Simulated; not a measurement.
# A computed series for Ti3SiC2: pressure series

The parent structure is Ti$_{3}$SiC$_{2}$ (space group P6_3/mmc, No. 194; a = 3.073 Å, c = 17.723 Å).

Cell and atoms are relaxed at each pressure.

All numbers come from PBE, PAW, 420 eV (without spin-orbit coupling).

Notes on the quantities. enthalpy: H = E + PV relative to the base's energy.

```csv
variant,shortest interatomic distance,density,enthalpy
base,2.092 Å,4.49 g/cm³,–
pressure −2 GPa,2.097 Å,4.44 g/cm³,-0.15 eV/atom
pressure −1 GPa,2.095 Å,___,-0.08 eV/atom
pressure 0.3 GPa,2.091 Å,4.49 g/cm³,+0.02 eV/atom
pressure 0.7 GPa,2.090 Å,4.50 g/cm³,+0.05 eV/atom
pressure 1.5 GPa,2.088 Å,___,+0.11 eV/atom
pressure 3 GPa,2.084 Å,4.56 g/cm³,+0.22 eV/atom
pressure 5 GPa,2.079 Å,4.60 g/cm³,+0.37 eV/atom
pressure 7.5 GPa,2.073 Å,4.66 g/cm³,+0.55 eV/atom
pressure 10 GPa,2.067 Å,4.71 g/cm³,+0.73 eV/atom
```

**Question.** Complete the table.

**Answer.** 
- pressure −1 GPa, density: 4.46 g/cm³
- pressure 1.5 GPa, density: 4.52 g/cm³

Load acts through the strain it causes; cell and atoms are relaxed under it. Whether these cells are dynamically stable was not tested. Competing high-pressure phases were not computed. The final runs are not spin-polarised.
